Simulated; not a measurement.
Functionals compared on the (110) surface of tetragonal CuAl2 in its 1x1 cell (cut with top plane Al, bottom plane 2 Al), outermost plane spacing 0.78 Å in the ideal cut, in the program (plane waves, PAW). The structure was relaxed with PBE; the other rows are single points on it, each with its references at the same level. Cutoff 420 eV (500 eV for r2SCAN). The surface energy is the mean of two unlike faces.

Set-up: 18 atoms, Al12Cu6, 11.5 Å thick at the start; mesh 9x9x1; 0.1 eV smearing; dipole correction on; all atoms relaxed; held to the start's symmetry, so lower structures may exist; no spin, no spin-orbit, no U. These notes are the PBE run's.

```csv
functional,surface energy (J/m²),work function of the top face (eV),rough cost of the single point
PBE,1.07,4.31,–
LDA,1.28,4.53,about 2.3 core-minutes (a rough figure)
PBEsol,1.25,4.39,around 2.4 core-minutes (rough)
RPBE,0.96,4.21,about 2.2 core-minutes (a rough figure)
r2SCAN,[?],[?],roughly 4 core-minutes
```

Task: Fill in the missing entries.

Result: 
- r2SCAN, surface energy (J/m²): 1.15
- r2SCAN, work function of the top face (eV): 4.42

The program is a code for electronic structure.
